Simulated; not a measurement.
Surface energy of the (221) surface of bcc Ta in its 1x1 cell, outermost plane spacing 0.55 Å in the ideal cut, worked from total energies, which count from the potentials' own zero.

Computed with RPBE, at the PBE geometry (plane waves to 420 eV, PAW).

Model: 19-atom slab, 10.0 Å thick at the start (thin: gaps and levels are the slab's own), 9x6x1 mesh, Fermi-Dirac 0.1 eV, dipole correction, single point; on the structure that PBE left under its start's symmetry; no spin, no spin-orbit, no U.

```
quantity                                              value
------------------------------------------  ---------------
slab, Ta19                                  -188940.8221 eV
bulk cell, Ta, on the slab's in-plane mesh    -9944.7995 eV
area of one face                                  33.048 Å²
```

What surface energy follows, as the mean over the slab's two faces?

the slab holds N = 19 bulk cells, so E(slab) − N·E(bulk) = 10.369 eV. Divided by 2A = 66.10 Å² this is 156.9 meV/Å², and with 1 eV/Å² = 16.02 J/m², γ = 2.51 J/m².
